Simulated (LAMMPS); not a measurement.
Crystal growth and melting at the (001) interface of CdTe (zinc blende) with its melt.

Model: classical MD, pair style sw, file CdTeZnSeHgS0.sw; code LAMMPS.

```json
[
 {"T (K)": "810", "speed": "1.60 ± 0.08 m/s", "direction": "the crystal grows"},
 {"T (K)": "940", "speed": "3.1 ± 0.2 m/s", "direction": "the crystal grows"},
 {"T (K)": "1220", "speed": "19.9 ± 0.7 m/s", "direction": "the crystal grows"},
 {"T (K)": "1280", "speed": "19 ± 1 m/s", "direction": "the crystal grows"},
 {"T (K)": "1350", "speed": "18 ± 1 m/s", "direction": "the crystal grows"}
]
```

The crystal still grows at 1350 K, so the model's own melting point lies above that temperature.

Caution: the real compound melts congruently only under the pressure of its own vapour and loses its more volatile element when open.

Errors shown are sampling errors alone.
